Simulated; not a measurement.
The reference is ZnGeP₂ in the chalcopyrite structure (space group I-42d, No. 122).

```
ZnGeP2
1.0
   -2.74998     2.74998     5.42257
    2.74998    -2.74998     5.42257
    2.74998     2.74998    -5.42257
Zn Ge P
2 2 4
Direct
  0.75000   0.25000   0.50000
  0.00000   0.00000   0.00000
  0.25000   0.75000   0.50000
  0.50000   0.50000   0.00000
  0.12831   0.12500   0.50331
  0.62169   0.62500   0.49669
  0.37500   0.87169   0.99669
  0.87500   0.37831   0.00331
```

Cartesian axes are those of the cell as printed.

Computed with DFT with PBE, PAW potentials and a 420 eV plane-wave cutoff, no spin-orbit coupling, earlier PAW set.

Before the change:

- Pressure: 0.00 GPa

Now apply this change: the cell is stretched by 2.02 % along x with no lateral relaxation; the atoms relax in the strained cell.

Problem. What happens to the energy relative to the base?

Solution. The energy goes up by 3.1 meV/atom.

Problem. Predict the new pressure.

Solution. The pressure (mean of the normal stresses, compression positive) goes from zero to -1.42 GPa.

Whether these cells are dynamically stable was not tested.
